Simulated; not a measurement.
PbSe: tensor shear ε_xy = +0.86 %

The parent structure is PbSe in the rock salt structure (space group Fm-3m, No. 225; a = 6.1016 Å). Axes: x, y, z lie along the cube axes.

Perturbation: a pure shear with ε_xy = ε_yx = 0.0086; the atoms relax in the strained cell.

The values are results of PBEsol (PAW, no SOC), not measurements. Settings: 9×9×9 k-points, 0.05 eV Fermi–Dirac smearing.

| quantity | base | changed | shift |
|---|---|---|---|
| volume per atom | 28.39 Å³ | 28.39 Å³ | 0.00 Å³ |
| space group | Fm-3m (No. 225) | Immm (No. 71) | – |
| shortest interatomic distance | 305.1 pm | 305.1 pm | 0.0 pm |
| energy relative to the base (free energy F) | 0 meV/atom | +0.5 meV/atom | +0.5 meV/atom |
| pressure (mean of the normal stresses, compression positive) | 0.0 kbar | 0.0 kbar | 0.0 kbar |
| band gap | 0.17 eV | 0.09 eV | -0.08 eV |
| gap character | – | indirect, S → R | – |
| smallest direct gap | 0.17 eV | 0.16 eV | -0.01 eV |
| valley order (the lowest conduction-band minima on the path, energy above the VBM, named in the base's zone) | L along ⟨111⟩ 0.17 eV; a point along ⟨110⟩, about 0.6 Å⁻¹ from Γ 1.03 eV | L along [1-11] 0.09 eV; L along [111] 0.17 eV; a point along [1-10], about 0.6 Å⁻¹ from Γ 0.92 eV; a point along [110], about 0.6 Å⁻¹ from Γ 1.07 eV | – |
| stress (xx, yy, zz, yz, xz, xy; compression positive) | – | (0.00, 0.00, 0.00, 0.00, 0.00, -0.30) GPa | – |

With Pb present, leaving out spin-orbit coupling can change the band edges. No phonon test of stability was made. A zero or small gap of PbSe can be the functional's error rather than a property of the material. k-point labels follow each cell's own Brillouin zone.
